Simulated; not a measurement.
OH on the 1x1 (100) surface of rock-salt MgO (cut with top plane Mg + O), one in a 2x2 cell, energies for each (36.2 Å²). Energies are against H2O(g) − ½ H2(g), without zero-point or thermal terms; each row is named by its start.

Level of theory: PBE (plane waves to 420 eV, PAW).

Set-up: 34 atoms, 6.4 Å thick at the start under the adsorbate (thin: gaps and levels are the slab's own); mesh 3x3x1; 0.01 eV smearing; dipole correction on; 16 atoms held, the rest relaxed; each run with such symmetry as its start has; spin-polarised, no spin-orbit, no U, no dispersion correction.

A negative adsorption energy means that the adsorbate is more stable on the surface than in its reference. Heights count from the host atoms within 0.3 Å of the top one.

```csv
starting site,E_ads (eV),height (Å),nearest host atom (Å),bonded to,change of the vacuum step (eV),lateral drift (Å),moment (μB)
top O,1.95,1.73,O 2.20,2 Mg,0.16,1.2,1.0
top Mg,2.09,1.73,Mg 2.19,2 Mg,-0.25,1.5,1.0
hollow Mg-Mg-O-O,1.95,1.74,O 2.20,2 Mg,0.14,0.4,1.0
bridge Mg-O (span 2.1 Å),1.95,1.73,O 2.20,2 Mg,0.13,0.8,1.0
```
